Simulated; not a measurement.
Subject: the formation energy of GaAs (CsCl type, Pm-3m) from the elements. Reaction: Ga (Cmce) + As (R-3m) → GaAs (CsCl type). Negative: the products are lower in energy. The value is per atom of the solid.

GaAs (CsCl type, Pm-3m), 2 atoms in the cell; this is a structure built by hand that this text hasn't matched to a measured one, k-point mesh 12×12×12 on the run's own vectors.
```yaml
crystal:
  lattice:
    - [3.31716, 0.00000, 0.00000]
    - [0.00000, 3.31716, 0.00000]
    - [0.00000, 0.00000, 3.31716]
  atoms:
    - { symbol: Ga, position: [0.00000, 0.00000, 0.00000] }
    - { symbol: As, position: [0.50000, 0.50000, 0.50000] }
```

Ga (Cmce), 4 atoms in the cell, k-point mesh 16×16×14 on the run's own vectors. Conventional cell: a = 4.5119 Å, b = 7.6295 Å, c = 4.5072 Å, α = β = γ = 90.00°.

As (R-3m), 2 atoms in the cell, k-point mesh 12×12×12 on the run's own vectors. Conventional cell: a = 3.7838 Å, b = 3.7838 Å, c = 10.1036 Å, α = 90.00°, β = 90.00°, γ = 120.00°.

Computed with an electronic-structure code (plane waves, PAW), the program's default PAW set, cutoff 420 eV, 500 eV for r2SCAN. The structures are at rest with PBE+D3(BJ); other levels are single points on them. Neutral cells; Fermi-Dirac smearing of at most 0.10 eV in the solids, energies taken to zero width. The lattices are those relaxed with PBE+D3(BJ), so at other levels the solids can be strained, which adds to the spread. A dispersion term (D3(BJ), or D4 for r2SCAN) was computed beside these levels and is taken off wherever the name lacks it. No zero-point or thermal terms.

Predict the value from r2SCAN.

0.31 eV/atom, for Ga (Cmce) + As (R-3m) → GaAs (CsCl type).

List the value at the remaining levels and say how far they part.


| Method | value (eV/atom) | less r2SCAN |
|---|---|---|
| PBE | 0.19 | -0.12 |
| PBE+D3(BJ) | 0.16 | -0.15 |

The levels shown span 0.15 eV/atom, from PBE+D3(BJ) (0.16) to r2SCAN (0.31).

The program is a first-principles code.
